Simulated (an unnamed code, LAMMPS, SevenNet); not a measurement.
**Bulk modulus B0 of rutile RuO₂: levels of theory against measurement**

Reference value: 270 GPa (measured, room temperature, no zero-point or thermal correction; as tabulated in LI and ZENG (2008), arXiv:0807.3251).

```
level (code)                                  value (GPa)  cell (Å³/atom)  difference (%)
--------------------------------------------  -----------  --------------  --------------
ionic model grimes2000 (shell model, LAMMPS)          316           10.39           +17.0
SevenNet-l3i5                                         242           10.80           -10.4
LDA (unnamed code)                                          301           10.04           +11.5
PBE (unnamed code)                                          251           10.64            -7.0
PBEsol (unnamed code)                                       279           10.28            +3.3
revPBE (unnamed code)                                       237           10.80           -12.2
RPBE (unnamed code)                                         232           10.87           -14.1
PBE-D4 (unnamed code)                                       261           10.48            -3.3
PBEsol-D3(BJ) (unnamed code)                                286           10.17            +5.9
r²SCAN (unnamed code)                                       280           10.39            +3.7
r²SCAN-D4 (unnamed code)                                    284           10.34            +5.2
r²SCAN+rVV10 (unnamed code)                                 287           10.32            +6.3
```

The reference is not for a static lattice or low temperature, so close values are not ranked against it.

The measured value isn't corrected to a static lattice, so vibrations enter the comparison. A static lattice is as a rule stiffer than a warm one, by over a tenth in soft solids. The crystal itself was run without spin with LDA, PBE, PBEsol, revPBE, RPBE, PBE-D4, PBEsol-D3(BJ), r²SCAN, r²SCAN-D4, r²SCAN+rVV10; a magnetic state was not tried in these runs. Each level is taken at its own relaxed cell. Cutoffs differ between the levels. The unnamed code's density-functional and Hartree–Fock values are scalar-relativistic unless marked +SOC, with PAW data made under PBE.

Empirical potentials (ionic model grimes2000) are fitted to chosen data: where that held the value shown, agreement is built in, and what lay outside the fit can be far off. Machine-learned potentials (SevenNet-l3i5) are trained on DFT data: a solid inside that data is no test of them.

Differences are worked out from the printed values.

The unnamed code is a program for electronic structure.
